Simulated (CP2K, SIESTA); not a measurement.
A CP2K input for a self-consistent single point of GaAgSe₂ (P1, 8 atoms in the cell) (DFT PBE, GPW, DZVP-MOLOPT-SR-GTH basis, GTH-PBE potentials (GTH_POTENTIALS)):

```
&GLOBAL
  PROJECT gaagse2
  RUN_TYPE ENERGY_FORCE
  PRINT_LEVEL LOW
&END GLOBAL
&FORCE_EVAL
  METHOD Quickstep
  STRESS_TENSOR ANALYTICAL
  &DFT
    BASIS_SET_FILE_NAME BASIS_MOLOPT
    POTENTIAL_FILE_NAME GTH_POTENTIALS
    &QS
      METHOD GPW
      EPS_DEFAULT 1E-10
    &END QS
    &MGRID
      CUTOFF 600
      REL_CUTOFF 60
      NGRIDS 5
    &END MGRID
    &SCF
      SCF_GUESS ATOMIC
      EPS_SCF 1E-6
      MAX_SCF 100
      ADDED_MOS 12
      &DIAGONALIZATION
        ALGORITHM STANDARD
      &END DIAGONALIZATION
      &MIXING
        METHOD BROYDEN_MIXING
        ALPHA 0.2
        NBUFFER 12
      &END MIXING
      &SMEAR ON
        METHOD FERMI_DIRAC
        ELECTRONIC_TEMPERATURE [K] 232.09
      &END SMEAR
    &END SCF
    &KPOINTS
      SCHEME MONKHORST-PACK 3 3 3
    &END KPOINTS
    &XC
      &XC_FUNCTIONAL PBE
      &END XC_FUNCTIONAL
    &END XC
    &PRINT
      &MO
        EIGENVALUES T
        OCCUPATION_NUMBERS T
        NDIGITS 8
        FILENAME mo
        &EACH
          QS_SCF 0
        &END EACH
        ADD_LAST NUMERIC
      &END MO
      &MULLIKEN OFF
      &END MULLIKEN
    &END PRINT
  &END DFT
  &SUBSYS
    &CELL
      ABC 6.83464100 6.83464045 6.83464060
      ALPHA_BETA_GAMMA 129.21688324 129.21687623 74.66185458
      PERIODIC XYZ
    &END CELL
    &COORD
      SCALED
      Ga       0.24402200     0.75673500     0.49664500
      Ga       0.49834500     0.49532500    -0.00175000
      Ag       0.00107900     0.00473900     0.00535800
      Ag       0.75969000     0.25734800     0.50894900
      Se       0.59015100     0.61404700     0.45930100
      Se       0.36941500     0.84970800     0.97031300
      Se       0.15817900     0.12550500     0.53362700
      Se       0.87912000     0.39659400     0.02755600
    &END COORD
    &KIND Ga
      BASIS_SET DZVP-MOLOPT-SR-GTH-q13
      POTENTIAL GTH-PBE-q13
    &END KIND
    &KIND Ag
      BASIS_SET DZVP-MOLOPT-SR-GTH-q11
      POTENTIAL GTH-PBE-q11
    &END KIND
    &KIND Se
      BASIS_SET DZVP-MOLOPT-SR-GTH-q6
      POTENTIAL GTH-PBE-q6
    &END KIND
  &END SUBSYS
  &PRINT
    &FORCES ON
    &END FORCES
    &STRESS_TENSOR ON
    &END STRESS_TENSOR
  &END PRINT
&END FORCE_EVAL
```

### Question
Give the SIESTA input for the same structure, mesh, smearing and functional.

### Answer
One input that does it (others would too):

```
# files in the folder: Ga.psml Ag.psml Se.psml (PseudoDojo PBE standard)
SystemName  GaAgSe2
SystemLabel siesta

NumberOfAtoms                8
NumberOfSpecies              3
%block ChemicalSpeciesLabel
  1 31 Ga
  2 47 Ag
  3 34 Se
%endblock ChemicalSpeciesLabel
LatticeConstant              6.834641 Ang
%block LatticeVectors
    -0.428802039    0.428802039    0.795146226
     0.428802039   -0.428802039    0.795146226
     0.428802039    0.428802039   -0.795146226
%endblock LatticeVectors
AtomicCoordinatesFormat      Ang
%block AtomicCoordinatesAndAtomicSpecies
     2.958133565   -0.047090616    2.739616324  1
    -0.013979477    0.003721999    5.409648811  1
     0.026429125    0.004976342    0.002499888  2
     0.019363188    2.963798624    2.761229486  2
     1.416109313    1.276044917    4.048171797  3
     4.251302609    1.436105534    1.352167649  3
     1.468146965    1.659662871   -1.358324981  3
    -1.333384219    1.494901398    6.783163329  3
%endblock AtomicCoordinatesAndAtomicSpecies

XC.functional                GGA
XC.authors                   PBE
PAO.BasisSize                DZP
PAO.EnergyShift              0.005 Ry
MeshCutoff                   300 Ry
%block kgrid.MonkhorstPack
    3   0   0  0.0
    0   3   0  0.0
    0   0   3  0.0
%endblock kgrid.MonkhorstPack
OccupationFunction           FD
ElectronicTemperature        0.02 eV

MaxSCFIterations             150
SCF.Mixer.Method             Broyden
SCF.Mixer.Weight             0.25
SCF.Mixer.History            6
SCF.DM.Tolerance             1.0E-04
Diag.ParallelOverK           true
WriteForces                  true
Charge.Mulliken              end
```

Basis, cutoffs, solver keys and any potentials are the target program's own. This input uses DFT, GGA PBE, numerical atomic orbitals DZP, PseudoDojo PBE standard norm-conserving potentials (rewritten from UPF to PSML).

The starting cell comes from a database of computed structures (which also holds hypothetical and non-ambient phases and stackings), without a prior relaxation at this level. Its lattice was rescaled by a random factor within 2.5 % of one. For this run, on top of that: atoms moved at random.
